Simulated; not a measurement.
**A computed series for InSe: element substitutions**

Base system: InSe in the beta-GaS type structure (space group P6_3/mmc, No. 194).

```
CELL_PARAMETERS angstrom
      3.95293     0.00000     0.00000
     -1.97647     3.42334     0.00000
      0.00000     0.00000    16.30887
ATOMIC_POSITIONS crystal
  In 0.33333 0.66667 0.66570
  In 0.66667 0.33333 0.16570
  In 0.66667 0.33333 0.33430
  In 0.33333 0.66667 0.83430
  Se 0.33333 0.66667 0.08637
  Se 0.66667 0.33333 0.58637
  Se 0.66667 0.33333 0.91363
  Se 0.33333 0.66667 0.41363
```

Each row replaces one element on all its sites; cell and atoms are relaxed.

Method: DFT with PBEsol-D3(BJ), PAW potentials and a 420 eV plane-wave cutoff, no spin-orbit coupling.

Base values:

| Item | Value |
|---|---|
| Lattice parameter a | 395.3 pm |

### Question
The aim is a lattice parameter a between 334.0 pm and 372.9 pm. Which of these changes reaches it?
A. In → Cd
B. Se → W
C. In → Sb

### Answer
C, In → Sb. It gives 353.4 pm; Se → W gives 305.3 pm; In → Cd gives 430.6 pm. Changes not listed may reach it too

Swap products start from the parent's structure and symmetry; they can be hypothetical, and stability was not tested. All were run without spin polarisation. InW, SbSe and CdSe changed shape or symmetry markedly on relaxing and may have left the parent's structure type. The D3 term's C6 switches between coordination references near this geometry, which can add small steps to energies.
